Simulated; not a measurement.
System: SiO2 (P4₁2₁2, No. 92). Method: r²SCAN+rVV10 (PAW).

Settings: plane-wave cutoff 560 eV, 8×8×6 k mesh (along the axes of the cell as run), Fermi–Dirac smearing 0.01 eV, scalar-relativistic PAW data made under PBE.

Shape and atoms are relaxed at each volume.

The direct gap at Γ against volume; x = 100 ln(V/13.475 Å³). One gap is withheld.

| V (Å³/atom) | x | gap (eV) |
|---|---|---|
| 12.936 | -4.08 | ? |
| 13.206 | -2.02 | 6.397 |
| 13.475 | 0.00 | 6.353 |
| 13.745 | 1.98 | 6.310 |
| 14.014 | 3.92 | 6.266 |

Problem. Fit a straight line to the rows shown, give the volume deformation potential and predict the withheld gap.

Solution. Means of the 4 rows: x̄ = 0.970, ȳ = 6.3315 eV. Σ(x − x̄)(y − ȳ) = -0.4316 and Σ(x − x̄)² = 19.604, so the slope is -0.0220 eV per unit of x, and dE_g/d ln V = -2.2 eV. At x = -4.08: 6.3315 + (-0.0220) × (-4.08 − (0.970)) = 6.443 eV. The run gives 6.441 eV, 0.002 eV below the line.

Note: the relaxed volume, 13.475 Å³/atom, lies below that of the published cell, 14.109 Å³/atom; the bulk modulus comes from volumes at which shape and atoms were relaxed.
